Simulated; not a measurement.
# Effect of biaxial strain −1.05 %, plane normal [001], relaxed out of plane on MgNi3C

Consider MgNi3C in the anti-perovskite structure (space group Pm-3m, No. 221; a = 3.7722 Å; non-magnetic). Axes: x, y, z lie along the cube axes.

The change: compressive biaxial strain of 1.05 % in the plane normal to [001], as in epitaxy on a mismatched substrate; the out-of-plane cell vector and the atoms relax.

The values are results of PBEsol (plane waves to 420 eV, PAW, no spin-orbit coupling), not measurements. Settings: 12×12×12 k-points, 0.05 eV Fermi–Dirac smearing.

The volume per atom shrinks by 0.152 Å³ (10.74 Å³ → 10.58 Å³) and the space group becomes P4/mmm (No. 123) (base: Pm-3m (No. 221)). The shortest interatomic distance decreases by 0.020 Å to 1.866 Å and the energy goes up by 3.0 meV/atom. The pressure (mean of the normal stresses, compression positive) goes from zero to 2.9 GPa and the band gap stays zero. The out-of-plane strain amounts to +0.68 % (rough).

Final structure (turned so that z lies along the plane normal):

```
MgNi3C
1.0
    3.73256     0.00000     0.00000
    0.00000     3.73256     0.00000
    0.00000     0.00000     3.79796
Mg Ni C
1 3 1
Direct
  0.00000   0.00000   0.00000
  0.00000   0.50000   0.50000
  0.50000   0.00000   0.50000
  0.50000   0.50000   0.00000
  0.50000   0.50000   0.50000
```

Without a gap, meshes like the base's 12×12×12 leave anisotropic stresses uncertain by several tenths of a GPa, and small strain energies with them. No phonon test of stability was made. Starting moments died away, wholly or in part, for the base; another magnetic solution may exist. The final runs are not spin-polarised.

The program is a code for electronic structure.
